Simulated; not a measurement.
The first run of each system starts from parallel moments on all its atoms from V to Ni; any other order comes from its own run or couplings.

Data:

```
CELL_PARAMETERS angstrom
      0.00000     1.73758     1.73758
      1.73758     0.00000     1.73758
      1.73758     1.73758     0.00000
ATOMIC_POSITIONS crystal
  Ni 0.00000 0.00000 0.00000
```

Space group of this cell: Fm-3m, fcc (Cu type). The cell is taken as given; by PBEsol its mean pressure is -2.1 GPa.

Signs of the converged moments (0: under 0.4 μB), in the order of the atoms: +.

All runs by the program, plane waves and PAW, couplings at constrained moments in the imposed ferromagnetic order; the base is PBEsol.

Convention: E = −Σ J_ij e_i·e_j over ordered pairs i ≠ j of unit vectors, so each pair counts twice and J > 0 favours parallel moments.

```tsv
run	moment of Ni1 (μB, in a sphere of 0.41 times the shortest bond)	J to Ni1 at 2.46 Å in the base (meV)	mean-field T (K)	Tyablikov T (K)
base	0.64	5.7	590	490
LDA in place of PBEsol	[?]	[?]	[?]	460
PBE in place of PBEsol	[?]	[?]	[?]	500
lattice scaled by 0.98	0.63	6.0	620	500
lattice scaled by 1.02	0.66	5.5	560	460
```

**Question.** Complete the blanks.

**Answer.** 
- LDA in place of PBEsol, moment of Ni1 (μB, in a sphere of 0.41 times the shortest bond): 0.62
- LDA in place of PBEsol, J to Ni1 at 2.46 Å in the base (meV): 5.3
- LDA in place of PBEsol, mean-field T (K): 550
- PBE in place of PBEsol, moment of Ni1 (μB, in a sphere of 0.41 times the shortest bond): 0.65
- PBE in place of PBEsol, J to Ni1 at 2.46 Å in the base (meV): 5.8
- PBE in place of PBEsol, mean-field T (K): 600
